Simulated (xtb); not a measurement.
xtb 6.7.1, GFN1-xTB: Ga(Cl)(NiPr2)2 (CC(C)[N](C(C)C)[Ga]([Cl])[N](C(C)C)C(C)C), 44 atoms. The geometry is a generated start, not checked to be a minimum at this level.

run flags: --grad
method: GFN1-xTB
--acc: 1 (default)
--etemp (K): 300 (default)
basis functions: 132
valence electrons: 96

One run each on 1 thread. Values of broydamp tried: 0.02, 0.05, 0.1, 0.2, 0.4 (default), 0.6, 0.8, 1.

Question: Which value of broydamp needs the fewest SCC iterations, and what happens away from it?

Answer: Fewest SCC iterations, within one of each other: 0.4 (default) with 10, 0.6 with 11. The count rises to 18 at 0.02. All converge to one solution.

```
broydamp       SCC iterations            end
-------------  --------------  -------------
0.02                       18  same solution
0.05                       17  same solution
0.1                        14  same solution
0.2                        12  same solution
0.4 (default)              10  same solution
0.6                        11  same solution
0.8                        12  same solution
1                          13  same solution
```
